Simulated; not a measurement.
# SnS2, response to strain

Start from SnS2 in the CdI2 type structure (space group P-3m1, No. 164; a = 3.669 Å, c = 5.806 Å; layered, stacked along the Cartesian z axis). Axes: x lies along a and z along c of the hexagonal cell.

Strains are applied to the cell and any free atomic positions relax; under biaxial strain the out-of-plane vector relaxes too; under stress the whole cell relaxes.

Method: PBE-D3(BJ)/PAW, no SOC, Γ-centred 10×10×6 k-mesh. Band edges are located on this mesh and along symmetry lines, so their positions are only as fine as that sampling. The biaxially strained cells take the directions of −a and −(a + b) of the base crystal as in-plane vectors, so their k components don't compare directly with the base's.

```tsv
case	band gap	gap character	volume per atom	smallest direct gap
base	1.27 eV	indirect, K–Γ (87 % along) → k = (0, 0.400, 1/3) in the run's primitive reciprocal basis	22.57 Å³	1.70 eV
biaxial strain −2.63 %, plane normal [001], relaxed out of plane	(withheld)	indirect, k = (0, 0.100, 0.167) in the run's primitive reciprocal basis → L–M (33 % along)	(withheld)	(withheld)
biaxial strain +1.78 %, plane normal [001], relaxed out of plane	1.05 eV	indirect, Γ → k = (0, 0.400, -1/3) in the run's primitive reciprocal basis	22.97 Å³	1.24 eV
uniaxial stress, 0.5 GPa compression along x	1.28 eV	indirect, Γ–C (13 % along) → k = (-1/2, 0, 1/3) in the run's primitive reciprocal basis	22.52 Å³	1.74 eV
```

Q: Complete the table.

A: 
- biaxial strain −2.63 %, plane normal [001], relaxed out of plane, band gap: 1.38 eV
- biaxial strain −2.63 %, plane normal [001], relaxed out of plane, volume per atom: 21.86 Å³
- biaxial strain −2.63 %, plane normal [001], relaxed out of plane, smallest direct gap: 1.90 eV

Stability under load was not tested beyond the relaxation. k-point labels follow each cell's own Brillouin zone.
